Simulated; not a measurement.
Starting geometry of a relaxation of a model of amorphous Zr20O43B2, as a machine-learned potential (CHGNet) left it. It is a model cell: composition and starting density were chosen by hand, and all elements were melted together.

```xyz
65
Lattice="9.4119 0.0000 0.0000 0.0000 9.4119 0.0000 0.0000 0.0000 9.4119" Properties=species:S:1:pos:R:3 pbc="T T T"
Zr     2.3030     4.8320     4.2988
Zr     5.9708     2.8023     1.2234
Zr     3.2582     1.6816     8.7784
Zr     0.7529     8.7456     7.8993
Zr     4.5769     3.4054     6.4318
Zr     0.3009     9.0264     3.9453
Zr     7.5415     8.3057     1.2326
Zr     2.4331     5.5854     7.9041
Zr     7.5179     3.8318     3.9023
Zr     6.0413     6.8628     6.9493
Zr     1.3515     6.6871     1.6326
Zr     3.0184     1.7044     3.3846
Zr     0.3554     2.5564     6.4286
Zr     3.7326     9.0129     5.9132
Zr     8.6286     5.1589     9.0617
Zr     9.1296     6.1537     5.6119
Zr     6.7042     0.8066     4.5939
Zr     6.6347     0.9082     8.1202
Zr     5.2073     6.1533     3.5762
Zr     4.3322     7.7900     0.5895
O      2.7885     7.9180     7.3867
O      8.8724     1.3417     4.8564
O      1.8118     5.9204     5.9336
O      4.8112     7.3629     5.2275
O      4.4866     0.0604     8.9377
O      1.8522     3.5124     2.7424
O      3.1716     6.1007     2.9317
O      0.0039     4.1747     4.9392
O      8.8776     3.5301     2.3876
O      5.3669     2.5539     8.5422
O      0.9485     4.6351     0.9011
O      6.7169     2.1347     3.0510
O      3.0101     3.5741     7.9497
O      0.6167     6.7604     3.6603
O      1.6060     1.1655     7.2160
O      7.2426     3.9287     0.1319
O      1.5707     0.5467     0.1463
O      3.1987     6.1657     0.3053
O      0.0361     8.1908     5.9614
O      6.0444     4.5582     2.5708
O      4.3113     4.6276     4.7356
O      1.3232     0.9690     2.5379
O      5.6540     7.5887     2.1166
O      3.9140     2.1580     1.4626
O      4.1963     1.3708     6.7863
O      2.5889     8.4624     1.6715
O      6.4221     2.8492     5.5339
O      2.6160     2.8623     5.1343
O      6.3106     9.0406     6.4398
O      7.8741     6.0677     7.2729
O      0.8791     6.8323     8.8232
O      4.6755     5.4040     7.2786
O      0.5212     4.3690     7.5820
O      2.2629     9.3865     4.6097
O      8.4388     6.4640     1.2337
O      0.2653     8.5716     1.7085
O      7.1376     5.8419     4.7125
O      7.6715     8.8640     3.3668
O      4.6935     0.7102     4.1547
O      6.7463     0.8688     0.7808
O      8.2328     1.9649     7.5160
O      8.2928     8.8928     8.7102
O      6.0834     7.3534     8.9263
B      0.7190     3.8094     2.0080
B      1.4635     0.0086     1.4649
```

Computed with PBE, scalar-relativistic without spin-orbit coupling (plane waves to 420 eV, PAW). Sampling: the zone centre alone; Fermi-Dirac width 0.02 eV; no spin polarisation. The cell may change its shape at fixed volume.

Neighbours within Zr-Zr 3.41 Å, Zr-O 2.66 Å, Zr-B 2.63 Å, O-O 1.58 Å, O-B 1.80 Å, B-B 1.97 Å count as bonded. Two cations that share two anions don't count as bonded, nor two that share one unless they lie closer than Zr-Zr 3.32 Å, Zr-B 2.56 Å, B-B 1.80 Å.

Question: What does the relaxation do?

Answer: The energy falls by 43 meV/atom in 43 steps, and the largest force component goes from 0.53 to 0.024 eV/Å. The calculation finished and met its thresholds. Stress components of up to 0.2 GPa stay. Mean coordination at one set of cut-offs (metal atoms count anions alone where O, N, F or Cl are present): Zr 6.30 to 6.20, O 3.09 to 3.05, B 3.50 to 3.50.

Question: Which 6 atoms move most, and how (Å, apart from the cell's own change and a common shift)?

Answer: 
```csv
atom,dx,dy,dz
O42,0.75,0.33,-0.98
O35,-0.26,-0.40,-0.83
O24,0.76,0.19,-0.19
Zr13,0.60,0.28,0.40
O21,0.62,-0.24,-0.28
O27,0.69,0.16,-0.11
```
